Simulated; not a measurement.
A computed series for HfO2: element substitutions

Take HfO$_{2}$ (space group Pca2_1, No. 29; a = 5.2283 Å, b = 5.0172 Å, c = 5.0416 Å) as the base.

Each row replaces one element on all its sites; cell and atoms are relaxed.

Calculations: PBEsol (PAW; 420 eV plane waves; spin-orbit coupling left out).

### Question
Only one of these keeps a band gap. Which?
(A) O → Cl
(B) Hf → Mg
(C) Hf → W

### Answer
C, Hf → W. Computed: Hf → Mg: zero; O → Cl: zero; Hf → W: 0.13 eV

Spin-orbit coupling, missing from the scalar runs, can matter with Hf and W. Whether these cells are dynamically stable was not tested. As relaxed here, MgO2, HfCl2 and WO2 are hypothetical phases, not in the database extracts checked. The final runs are not spin-polarised. MgO2 (to I4/mmm), HfCl2 (to Pbcn) and WO2 (to Cmc2_1) changed shape or symmetry markedly on relaxing and may have left the parent's structure type. This is not the structure that HfO2 has at room temperature and ambient pressure. A zero or small gap of HfCl2 and WO2 can be the functional's error rather than a property of the material.
